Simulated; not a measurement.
Cubic perovskite PbTiO₃ (cubic high-temperature phase) was calculated with r²SCAN+rVV10 (plane waves, PAW).

Settings: plane-wave cutoff 560 eV, 8×8×8 k mesh, Fermi–Dirac smearing 0.01 eV, no spin polarisation, scalar-relativistic PAW data made under PBE.

Results at a series of volumes:

```json
[
 {"V (Å³/atom)": "11.359", "E − E_lowest (meV/atom)": "30.03", "P (GPa)": "14.03"},
 {"V (Å³/atom)": "11.601", "E − E_lowest (meV/atom)": "12.85", "P (GPa)": "8.84"},
 {"V (Å³/atom)": "11.842", "E − E_lowest (meV/atom)": "3.10", "P (GPa)": "4.18"},
 {"V (Å³/atom)": "12.084", "E − E_lowest (meV/atom)": "0.00", "P (GPa)": "0.00"},
 {"V (Å³/atom)": "12.326", "E − E_lowest (meV/atom)": "2.88", "P (GPa)": "-3.75"},
 {"V (Å³/atom)": "12.567", "E − E_lowest (meV/atom)": "11.11", "P (GPa)": "-7.11"},
 {"V (Å³/atom)": "12.809", "E − E_lowest (meV/atom)": "24.16", "P (GPa)": "-10.13"}
]
```

### Question
What bulk modulus B0 and pressure derivative B′ does a third-order Birch–Murnaghan fit give?

### Answer
V0 = 12.084 Å³/atom, B0 = 198 GPa, B′ = 4.4 (fit to the energies at full precision).

Measured, for comparison: equilibrium volume per atom 12.14 Å³/atom (0 K, cubic phase extrapolated to 0 K; as tabulated in Bilc et al. (2008), arXiv:0805.0753). Computed (rounded) less measured: equilibrium volume per atom -0.5 %.

Note: the relaxation could not lower the start's symmetry, so the cell can be a saddle point above a distorted one.

Spin–orbit coupling is not included; it can shift volumes and moduli of such heavy elements.
